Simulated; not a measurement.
**A computed series for CsPbCl3: pressure series**

Take CsPbCl3 in the cubic perovskite structure (space group Pm-3m, No. 221; a = 5.6188 Å) as the base.

Cell and atoms are relaxed at each pressure.

Levels (PAW): PBEsol (420 eV, spin-orbit coupling left out); r2SCAN (500 eV, no SOC).

Band gaps by level, all at the geometries relaxed with PBEsol:

```tsv
case	PBEsol	r2SCAN
base	1.83 eV	2.33 eV
pressure −1 GPa	2.02 eV	[?]
pressure 1.8 GPa	1.53 eV	[?]
pressure 4.2 GPa	1.17 eV	[?]
pressure 9 GPa	0.56 eV	[?]
pressure 30 GPa	zero	zero
pressure 45 GPa	zero	zero
pressure 60 GPa	zero	zero
```

Complete the table.


- pressure −1 GPa, r2SCAN: 2.52 eV
- pressure 1.8 GPa, r2SCAN: 2.00 eV
- pressure 4.2 GPa, r2SCAN: 1.62 eV
- pressure 9 GPa, r2SCAN: 0.96 eV

Single points use the geometry relaxed with PBEsol. The mesh was chosen for an insulator and is coarse for the gapless case. Spin-orbit coupling, missing from the scalar runs, can matter with Pb. Load acts through the strain it causes; cell and atoms are relaxed under it. Stability against distortions was not tested. Competing high-pressure phases were not computed. The final runs are not spin-polarised. Many cubic perovskites are stable only at high temperature; tilts and polar distortions were not tested. This is not the structure that CsPbCl3 has at room temperature and ambient pressure. The zero or small gap of CsPbCl3 under pressure 30 GPa, CsPbCl3 under pressure 45 GPa and CsPbCl3 under pressure 60 GPa can change with the level of theory.
